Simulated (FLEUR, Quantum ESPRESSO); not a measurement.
# Code comparison for DyGeAu (P6_3mc, 6 atoms in the cell)

Self-consistent single point.

```yaml
crystal:
  lattice:
    - [4.32371, 0.00000, 0.00000]
    - [-2.16186, 3.74445, 0.00000]
    - [0.00000, 0.00000, 7.19029]
  atoms:
    - { symbol: Dy, position: [0.00000, 0.00000, 0.84365], spin: 5.0 }
    - { symbol: Dy, position: [0.00000, 0.00000, 0.34365], spin: 5.0 }
    - { symbol: Ge, position: [0.66667, 0.33333, 0.05092] }
    - { symbol: Ge, position: [0.33333, 0.66667, 0.55092] }
    - { symbol: Au, position: [0.66667, 0.33333, 0.63143] }
    - { symbol: Au, position: [0.33333, 0.66667, 0.13143] }
```
(The spins are starting values, not results.)

Shared settings, as Quantum ESPRESSO writes them: occupations = smearing; smearing = gauss; degauss = 0.0073499 Ry; nspin = 2; K_POINTS = automatic 3 3 2 0 0 0. Potentials and cutoffs stand in the table.

```
code                                                                        model  largest force (eV/Å)  size of the net moment (μB/atom)           cutoff
----------------  ---------------------------------------------------------------  --------------------  --------------------------------  ---------------
Quantum ESPRESSO             PBEsol, SSSP 1.1.2 efficiency (PBE) pseudopotentials                 0.076                              1.57            60 Ry
FLEUR             PBEsol, all-electron FLAPW (FLEUR), scalar-relativistic valence                 0.099                              1.58  Kmax 3.8 1/bohr
```

Size of the force on each atom (eV/Å): Sizes of forces hide their directions.

| code | Dy1 | Dy2 | Ge3 | Ge4 | Au5 | Au6 |
|---|---|---|---|---|---|---|
| Quantum ESPRESSO | 0.076 | 0.076 | 0.019 | 0.019 | 0.057 | 0.057 |
| FLEUR | 0.099 | 0.099 | 0.023 | 0.023 | 0.077 | 0.077 |

On Quantum ESPRESSO's run: spin-orbit coupling is off. The magnetic order is the one reached from the typed start; others were not searched systematically. With U or open f shells several self-consistent states can exist. The f electrons are in the valence without U or exact exchange, which can misplace them near the Fermi level. Spin-orbit terms, which matter for f shells, are left out.

The spread over the programs that give each value: largest force within 0.023 eV/Å; size of the net moment within 0.01 μB/atom.

FLEUR treats all electrons, but the usual bases taken here (sphere radii, linearisation, local orbitals, empty states) were not tested for convergence, so the values are no reference for the others.

On the base mesh (5 5 3 0 0 0) the same programs gave as largest force: Quantum ESPRESSO 0.127 eV/Å, FLEUR 0.135 eV/Å, in both on the Au atoms.

The forces change more with the mesh than between the programs, so those in the tables are not converged: they only compare the programs at equal settings.

The starting cell comes from a database of computed structures (which also holds hypothetical and non-ambient phases and stackings), without a prior relaxation at this level. Its lattice was rescaled by a random factor within 2.5 % of one.

Left out of this page: unnamed code (unsound by tests on forces, stress, charge or solver warnings).
